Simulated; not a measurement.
**Input and output of a self-consistent single point for VFe (P4mm, 2 atoms in the cell) (unnamed code)**

Method of the run: PBEsol, default PAW files made with PBE (plane waves; the unnamed code).

Input as run:

Unnamed-code input:
```yaml
# VFe
crystal:
  lattice:
    - [2.924812, 0.000000, 0.000000]
    - [0.000000, 2.924812, 0.000000]
    - [0.000000, 0.000000, 2.924812]
  atoms:
    - { symbol: V, position: [0.500000, 0.500000, 0.517095], spin: 2.0 }
    - { symbol: Fe, position: [0.000000, 0.000000, 0.000000], spin: 4.0 }
basis:
  ecutwfc: 420.0
kpoints:
  mp_grid: { grid: [11, 11, 11] }
hamiltonian:
  xc: pbesol
  pseudopotentials: { kind: paw }
magnetization:
  spin_polarized: true
scf:
  occupations: { method: gaussian, width: 0.1 }
output:
  forces: true
  eigenvalues: true
  stress: true
```

Log, with long lists cut:

```
WARN dft: RAYON_NUM_THREADS=1 ignored (pool sized by the plan → 1); use --threads N
Pseudopotentials: kind: paw
Pseudopotential: V, paw, valence charge 13
Pseudopotential: Fe, paw, valence charge 16
Crystal: 2 atoms, lattice volume = 25.020 Å³
Basis set: ecut = 420 eV, 461 PW (Γ), exchange–correlation on 40×40×40 points (8 copies of the dense FFT grid, shifted against one another)
Bands: 22, of which v1, the nominal top of the filled ones, is band 15 counted from 1 (14 counted from 0)
Symmetry: 8 space group operations
Space group: P4mm (ITA 99), of the structure as read, at distance tolerance 2.9e-5 Å
Magnetic group: BNS 99.163 (UNI 823), of the structure as read, at distance tolerance 2.9e-5 Å
k-points: 126 of 1331 (time reversal used)
PAW frozen core: V, regenerated for the run's functional, and the local potential with it
PAW frozen core: Fe, regenerated for the run's functional, and the local potential with it
Initial density: superposition of atomic densities (chi_scale 0.1, normalization cell)
Starting moments: Σ|m| = 6 μB on 2 of 2 sites
Initial wavefunctions: pseudopotential atomic-orbital guess
Eigensolver: davidson
Functional: x = pbesol(κ = 0.804, μ = 0.12345679012345678), c = pbesol(β = 0.046)
SCF iter   1: F=—  HF=-7337.095177 eV  |F-HF|=—  |Δ(HF+E_count)|=         —  Δρ=2.81e-1 (↑2.81e-1 ↓1.64e-1)  dr2=3.80e0  dr2_m=1.10e1  M=1.140 μB ∫|m|=1.655 μB  β_m=0.30  ethr=3.10e-3  ⟨swp⟩=3.8  Hψ=19813  notcnv=0
Mixer restart at iter 1: flushing history
all-band conjugate gradients solve this SCF's bands
preconditioner: auto → none
SCF iter   2: F=—  HF=-7334.687391 eV  |F-HF|=—  |Δ(HF+E_count)|=    2.41e0  Δρ=1.75e-1 (↑1.75e-1 ↓1.32e-1)  dr2=1.06e0  dr2_m=5.24e0  M=1.102 μB ∫|m|=1.826 μB  β_m=0.58  ethr=3.10e-3  ⟨swp⟩=2.8  Hψ=11379  notcnv=0  defer=526
SCF iter   3: F=—  HF=-7335.212141 eV  |F-HF|=—  |Δ(HF+E_count)|=   5.25e-1  Δρ=1.41e-1 (↑1.41e-1 ↓5.36e-2)  dr2=7.36e0  dr2_m=6.61e-1  M=0.729 μB ∫|m|=1.532 μB  β_m=0.43  ethr=3.10e-3  ⟨swp⟩=3.2  Hψ=12144  notcnv=0  defer=526
SCF iter   4: F=—  HF=-7334.256499 eV  |F-HF|=—  |Δ(HF+E_count)|=   9.56e-1  Δρ=1.84e-2 (↑9.64e-3 ↓1.84e-2)  dr2=1.20e-1  dr2_m=2.04e-2  M=0.866 μB ∫|m|=1.841 μB  β_m=0.43  ethr=3.10e-3  ⟨swp⟩=2.9  Hψ=12984  notcnv=0  defer=502
SCF iter   5: F=—  HF=-7334.319429 eV  |F-HF|=—  |Δ(HF+E_count)|=   6.29e-2  Δρ=4.50e-3 (↑4.50e-3 ↓2.89e-3)  dr2=8.32e-3  dr2_m=4.65e-4  M=0.835 μB ∫|m|=1.858 μB  β_m=0.64  ethr=4.13e-4  ⟨swp⟩=2.3  Hψ=8857  notcnv=0  defer=512
SCF iter   6: F=—  HF=-7334.346363 eV  |F-HF|=—  |Δ(HF+E_count)|=   2.69e-2  Δρ=2.92e-3 (↑2.19e-3 ↓2.92e-3)  dr2=4.93e-3  dr2_m=4.31e-5  M=0.833 μB ∫|m|=1.855 μB  β_m=0.75  ethr=2.87e-5  ⟨swp⟩=2.4  Hψ=9366  notcnv=0  defer=512
SCF iter   7: F=—  HF=-7334.347597 eV  |F-HF|=—  |Δ(HF+E_count)|=   1.23e-3  Δρ=1.81e-3 (↑1.81e-3 ↓9.32e-4)  dr2=8.46e-4  dr2_m=1.72e-4  M=0.826 μB ∫|m|=1.837 μB  β_m=0.74  ethr=1.70e-5  ⟨swp⟩=2.1  Hψ=8729  notcnv=0  defer=512
SCF iter   8: F=—  HF=-7334.347498 eV  |F-HF|=—  |Δ(HF+E_count)|=   9.93e-5  Δρ=8.12e-4 (↑8.12e-4 ↓6.46e-4)  dr2=1.51e-5  dr2_m=1.17e-4  M=0.828 μB ∫|m|=1.835 μB  β_m=0.87  ethr=2.92e-6  ⟨swp⟩=2.1  Hψ=7325  notcnv=0  defer=512
SCF iter   9: F=—  HF=-7334.347479 eV  |F-HF|=—  |Δ(HF+E_count)|=   1.83e-5  Δρ=2.74e-4 (↑2.68e-4 ↓2.74e-4)  dr2=2.32e-6  dr2_m=1.60e-5  M=0.828 μB ∫|m|=1.832 μB  β_m=0.82  ethr=5.20e-8  ⟨swp⟩=2.0  Hψ=7307  notcnv=0  defer=512
SCF iter  10: F=—  HF=-7334.347478 eV  |F-HF|=—  |Δ(HF+E_count)|=   1.78e-6  Δρ=1.20e-4 (↑1.20e-4 ↓1.06e-4)  dr2=1.79e-7  dr2_m=2.87e-6  M=0.828 μB ∫|m|=1.831 μB  β_m=0.91  ethr=7.99e-9  ⟨swp⟩=2.0  Hψ=7984  notcnv=0  defer=512
SCF iter  11: F=—  HF=-7334.347478 eV  |F-HF|=—  |Δ(HF+E_count)|=   1.78e-7  Δρ=3.65e-5 (↑3.01e-5 ↓3.65e-5)  dr2=7.01e-8  dr2_m=2.42e-7  M=0.828 μB ∫|m|=1.829 μB  β_m=0.83  ethr=6.18e-10  ⟨swp⟩=2.0  Hψ=7972  notcnv=0  defer=512
SCF iter  12: F=—  HF=-7334.347477 eV  |F-HF|=—  |Δ(HF+E_count)|=   2.50e-8  Δρ=1.27e-5 (↑1.00e-5 ↓1.27e-5)  dr2=1.31e-8  dr2_m=2.70e-8  M=0.828 μB ∫|m|=1.829 μB  β_m=0.84  ethr=2.42e-10  ⟨swp⟩=2.0  Hψ=7216  notcnv=0  defer=512
SCF iter  13: F=—  HF=-7334.347477 eV  |F-HF|=—  |Δ(HF+E_count)|=   8.92e-9  Δρ=1.12e-5 (↑9.37e-6 ↓1.12e-5)  dr2=1.14e-7  dr2_m=2.21e-10  M=0.828 μB ∫|m|=1.829 μB  β_m=0.70  ethr=4.51e-11  ⟨swp⟩=2.1  Hψ=7941  notcnv=0  defer=512
SCF iter  14: F=-7334.347477 eV  HF=-7334.347477 eV  |F-HF|=2.36e-11  |Δ(HF+E_count)|=   5.39e-9  Δρ=3.13e-7 (↑2.00e-7 ↓3.13e-7)  dr2=3.29e-11  dr2_m=7.05e-12  M=0.828 μB ∫|m|=1.829 μB  ethr=4.51e-11  ⟨swp⟩=6.6  Hψ=19733  notcnv=0
SCF 1 converged in 14 iterations: F = -7334.347477 eV  dr2 = 3.29e-11
WARN: the starting moments were not kept: 1 of 2 ended reversed and 1 kept their direction, counting a site from 0.1 μB …
SCF converged after 14 iterations
Magnetization: 0.8283 μB (14.9141 up, 14.0859 down)
Absolute magnetization: 1.8289 μB (∫|ρ↑−ρ↓|, with the PAW one-centre terms)
Spin contamination: 0.2165 ħ² per cell (⟨S²⟩ above its minimum at these occupations)
Per-site moments (μB) at R_I (Å): [(-0.3594881254128979, 1.0330761115909595), (1.318079774280727, 1.0330761115909595)]
Free energy (F): -7334.347477 eV
Harris-Foulkes:  -7334.347477 eV  (|F-HF|=2.36e-11)
Internal energy: -7334.335399 eV  (E = F + TS)
E sigma→0 (E₀):  -7334.341438 eV
Entropy (-TS):   -0.012078 eV (-6.039 meV/atom)
Fermi energy:    17.598949 eV
--- Per-component energies (eV) ---
  E_band       = -370.492026
  E_kinetic    = 687.351580
  E_local      = -3056.147222  (includes V_loc(G=0)·N_el)
  E_nonlocal   = 171.508544
  E_hartree    = 1317.485708
  E_xc         = -246.932837
  E_vxc        = -316.724037  (∫ρ·V_xc dr)
  E_paw        = -2418.975002  (= ΣΔE_a)
  E_vpaw       = -491.453427  (= ΣTr[D̂ρ^β])
  E_aug_tail   = 0.001094  (compensation charges beyond the density's cutoff)
  E_ewald      = -3788.956145
  E_core_change = 0.328881  (= ΣΔE_core)
  E_smearing   = -0.012078  (= −TS)
  E_closure    = 0.000000  (closes the sum)
  Σ components = -7334.347477   (vs F -7334.347477, Δ=0.00e0)
--- Forces (eV/Å), atoms counted from 1 ---
  atom   1  V      0.00000000     0.00000000    -0.15753026
  atom   2  Fe    -0.00000000     0.00000000     0.15752914
  max |Σ_I F_I| component: 1.13e-6 eV/Å
--- Stress (GPa, compression-positive) ---
      -16.311746       0.000000       0.000000
        0.000000     -16.311746       0.000000
        0.000000       0.000000     -16.310542
  P = ⅓ Tr σ = -16.3113 GPa (-163.113 kbar)
  The stress holds the Pulay correction. Without it, at fixed plane waves, as pw.x and ABINIT print it: P = -16.3937 GPa
--- Band table (eV; the first three rows and the last of 252) ---
  k-point 0 ↑: bands = ["-69.9227", "-46.5066", "-36.0862", "-36.0858", "-36.0858", "-20.3328", "-20.3315", "-20.3315", "9.7003", "13.2755", "13.2864", "15.9402", "15.9493", "15.9493", "17.9869", "18.0081", "19.7385", "19.7385", "19.7497", [...]
  k-point 1 ↑: bands = ["-69.9225", "-46.5050", "-36.0895", "-36.0854", "-36.0854", "-20.3506", "-20.3305", "-20.3305", "9.8686", "13.3498", "13.3663", "15.9373", "15.9373", "15.9770", "17.9200", "18.0220", "19.5393", "19.5393", "19.7047", [...]
  k-point 2 ↑: bands = ["-69.9217", "-46.5009", "-36.0985", "-36.0843", "-36.0843", "-20.3982", "-20.3278", "-20.3278", "10.3588", "13.5656", "13.5762", "15.9090", "15.9090", "16.0804", "17.6662", "18.1045", "19.0601", "19.0601", "19.5793", [...]
  k-point 125 ↓: bands = ["-68.3892", "-46.7934", "-34.6384", "-34.6382", "-34.6345", "-20.8486", "-20.8483", "-20.8479", "15.0028", "15.1357", "15.1378", "15.5268", "15.5449", "15.5553", "18.4994", "18.5027", "19.5290", "19.5295", "25.0411", [...]
```

The run converged in 14 iterations.

The starting cell comes from a database of computed structures (which also holds hypothetical and non-ambient phases and stackings), without a prior relaxation at this level. Its lattice was rescaled by up to half a per cent. One atom was moved a little off its site on purpose. The magnetic order is the one reached from the typed start; others were not searched systematically. The program warned that a starting moment was not kept. With a pressure of about -16 GPa the cell is away from its equilibrium volume at this level. The unnamed code's pressure includes its estimate of the finite-basis (Pulay) stress.
